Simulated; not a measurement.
Formation energies carbides, borides, silicides and germanides: r2SCAN from PBE

Each is the energy of the compound less that of its elements in their usual solids (graphite, black P, α-B, solid Br, I and Hg) or diatomic gases, per atom. Values in eV/atom. Rows that turn metallic or change their spin order or moment between the two levels are left out.

Plane-wave PAW calculations with the program, its default PAW set, cutoff 420 eV, 500 eV for r2SCAN. The structures are at rest with PBE+D3(BJ); other levels are single points on them. Neutral cells; Fermi-Dirac smearing of at most 0.10 eV in the solids, energies taken to zero width. The lattices are those relaxed with PBE+D3(BJ), so at other levels the solids can be strained, which adds to the spread. A dispersion term (D3(BJ), or D4 for r2SCAN) was computed beside these levels and is taken off wherever the name lacks it. No zero-point or thermal terms. Spin-orbit coupling is left out. † marks rows with a model cell or a structure that isn't matched here to a measured phase.
- A relaxation starts from a structure prepared with the learned potential CHGNet (row 3; row 4).
- A relaxation runs on a coarser mesh than the energies (row 2; row 3; row 4; row 5; row 8).

```
system                 spin state with PBE    PBE  r2SCAN
---------------------  -------------------  -----  ------
1. LaC (rock salt) †   solids without spin   0.39    0.28
2. NaC16 (Cm) †        solids without spin   0.00   -0.01
3. Ba4C23 (Pm-3n) †    solids without spin   1.29    1.31
4. Na4C23 (Pm-3n) †    solids without spin   0.79    0.78
5. LiC16 (Cm) †        solids without spin  -0.01   -0.01
6. ZnMo2C (P6₃/mmc) †  solids without spin  -0.03   -0.01
7. SiC12 (P6/mmm) †    solids without spin   0.30     [?]
8. KScSi16 (P-43m) †   solids without spin   0.45    0.55
```

Q: Fit a straight line of the r2SCAN value against the PBE value to the complete rows and predict the withheld entry.

A: With x = the PBE value and y = the r2SCAN value, the seven complete rows give Σx = 2.88, Σy = 2.89, Σx² = 2.6438, Σxy = 2.6632. The slope is b = (nΣxy − ΣxΣy)/(nΣx² − (Σx)²) = 1.010 and the intercept a = (Σy − bΣx)/n = -0.003 eV/atom. The fitted rows themselves scatter about the line by 0.06 eV/atom (root mean square; median size 0.01), most for row 1 (-0.11). For row 7, x = 0.30 gives y = -0.003 + (1.010) × (0.30) = 0.30 eV/atom. The run itself gives 0.33 eV/atom, so the line misses by 0.03 eV/atom.
